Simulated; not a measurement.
## Several settings converged on Ta₃W (I4mm, 4 atoms in the cell)

```yaml
crystal:
  lattice:
    - [0.00000, 3.25084, 3.25084]
    - [3.25084, 0.00000, 3.25084]
    - [3.25084, 3.25084, 0.00000]
  atoms:
    - { symbol: Ta, position: [0.25000, 0.25000, 0.25000] }
    - { symbol: Ta, position: [0.75000, 0.75000, 0.75000] }
    - { symbol: Ta, position: [0.50769, 0.50769, 0.49231] }
    - { symbol: W, position: [0.00000, 0.00000, 0.00000] }
```

Base method: LDA (PW92), default PAW files made with PBE (plane waves).

Base settings: basis.ecutwfc = 420 eV; kpoints.mp_grid.grid = 9 9 9; hamiltonian.xc = lda; hamiltonian.pseudopotentials = {kind: paw} (the program's default PAW files); scf.occupations.method = gaussian; scf.occupations.width = 0.1 eV.

The count of work is k-points × plane waves × bands × iterations; it is no time. 

**The width of Fermi-Dirac smearing**

In this ladder: kpoints.mp_grid.grid = 15 15 15; scf.occupations.method = fermi_dirac.

Narrow widths need finer meshes than wide ones, so the last steps can hold mesh noise.

Only quantities that move along the ladder and can be compared are tabulated; pressure and forces are left out, as mesh noise rules them at narrow widths.

| scf.occupations.width | free energy less the last step's (meV/atom) | energy extrapolated to zero width less the last step's (meV/atom) |
|---|---|---|
| 1 eV | -1451.59 | -7.28 |
| 0.5 eV | -373.56 | -20.20 |
| 0.3 eV | -140.24 | -8.08 |
| 0.2 eV | -62.34 | -2.07 |
| 0.1 eV | -12.69 | 0.01 |
| 0.05 eV | 0.00 | 0.00 |

Widest scf.occupations.width that holds the energy extrapolated to zero width within 1 meV/atom of the last step, with all finer ones: 0.1 eV; the step before is off by 2.1 meV/atom.

Widest scf.occupations.width that holds the free energy within 5 meV/atom: not settled: the last two steps still differ by 13 meV/atom, over half the tolerance, so the ladder does not show it.

The extrapolation to zero width removes most of the smearing's effect on the energy.

**The width of Methfessel-Paxton smearing**

In this ladder: kpoints.mp_grid.grid = 15 15 15; scf.occupations.method = methfessel_paxton.

Narrow widths need finer meshes than wide ones, so the last steps can hold mesh noise.

Only quantities that move along the ladder and can be compared are tabulated; pressure and forces are left out, as mesh noise rules them at narrow widths.

```csv
scf.occupations.width,free energy less the last step's (meV/atom)
1 eV,-6.17
0.5 eV,0.33
0.3 eV,0.39
0.2 eV,0.08
0.1 eV,0.08
0.05 eV,0.00
```

Widest scf.occupations.width that holds the free energy within 5 meV/atom of the last step, with all finer ones: 0.5 eV; the step before is off by 6.2 meV/atom.

**The mesh under tetrahedron occupations**

In this ladder: scf.occupations.method = tetrahedron; scf.occupations.width = default.

Only quantities that move along the ladder and can be compared are tabulated.

| kpoints.mp_grid.grid | free energy less the last step's (meV/atom) | pressure (GPa) | largest difference of a force vector from the last step's (eV/Å) | count of work / last |
|---|---|---|---|---|
| 4 4 4 | 4.73 | -5.40 | 0.240 | 0.024 |
| 5 5 5 | 7.10 | -6.73 | 0.155 | 0.034 |
| 6 6 6 | -6.62 | -7.14 | 0.053 | 0.047 |
| 7 7 7 | -3.29 | -7.26 | 0.040 | 0.073 |
| 9 9 9 | 0.25 | -7.22 | 0.039 | 0.14 |
| 11 11 11 | 0.32 | -7.20 | 0.010 | 0.23 |
| 13 13 13 | 0.01 | -7.20 | 0.008 | 0.31 |
| 16 16 16 | 0.06 | -7.19 | 0.001 | 0.54 |
| 20 20 20 | 0.00 | -7.20 | 0.000 | 1.0 |

Coarsest kpoints.mp_grid.grid that holds the free energy within 2 meV/atom of the last step, with all finer ones: 9 9 9, at 0.14 of the last step's count of work; the step before is off by 3.3 meV/atom.

Coarsest kpoints.mp_grid.grid that holds the forces within 0.02 eV/Å of the last step, with all finer ones: 11 11 11, at 0.23 of the last step's count of work; the step before is off by 0.039 eV/Å.

Coarsest kpoints.mp_grid.grid that holds the pressure within 0.1 GPa of the last step, with all finer ones: 6 6 6, at 0.047 of the last step's count of work; the step before is off by 0.47 GPa.

On the base run: the starting cell comes from a database of computed structures (which also holds hypothetical and non-ambient phases and stackings), without a prior relaxation at this level. Its lattice was rescaled by up to half a per cent. One atom was moved a little off its site on purpose. Spin polarisation is off. In the base run, with a pressure of about -7 GPa the cell is away from its equilibrium volume at this level. The program's pressure includes its estimate of the finite-basis (Pulay) stress.

Left out of this page: 4 runs of the series outside the window shown, repeating another row's setting, or not comparable.

Keys are those of the program.
